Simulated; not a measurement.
Effect of pressure 9 GPa on AlAs

Base system: AlAs in the zinc blende structure (space group F-43m, No. 216; a = 5.6765 Å).

Perturbation: a hydrostatic pressure of 9 GPa.

Level of theory: r2SCAN, without spin-orbit coupling, earlier PAW set. Settings: 10×10×10 k-points, 0.05 eV Fermi–Dirac smearing.

- Density: 4.08 g/cm³ (base 3.70 g/cm³)
- Lattice parameter a: 5.496 Å (base 5.677 Å)
- Shortest interatomic distance: 2.380 Å (base 2.458 Å)
- Band gap: 1.65 eV (base 1.81 eV)
- Gap character: indirect, Γ → X (base indirect, Γ → X)
- Smallest direct gap: 3.48 eV (base 2.63 eV)
- Mean gap deformation potential ΔEg/Δln V: +1.7 eV
- Width of the top valence band: 3.18 eV (base 2.85 eV)
- Electron mass: 0.73 mₑ along k, 0.23 mₑ across (at X) (base 0.82 mₑ along k, 0.24 mₑ across (at X))
- Hole mass (degenerate bands, along [100]): 0.17, 0.45, 0.45 mₑ (at Γ) (base 0.14, 0.48, 0.48 mₑ (at Γ))
- Valley order (the lowest conduction-band minima on the path, energy above the VBM, named in the base's zone): X along ⟨100⟩ 1.65 eV; L along ⟨111⟩ 3.03 eV; Γ 3.48 eV (base X along ⟨100⟩ 1.81 eV; L along ⟨111⟩ 2.62 eV; Γ 2.63 eV)

Cost of the whole job for the changed cell (relaxation, final SCF and bands): roughly 40 core-seconds.

Load acts through the strain it causes; cell and atoms are relaxed under it. Effective masses come from finite differences of ±0.01 Å⁻¹. Along k means along the line from Γ to the band edge. No phonon test of stability was made. Tetrahedral semiconductors of this kind turn to denser phases somewhere between about 1 and 50 GPa; those were not computed, so compressed cells here can lie past the real transition.
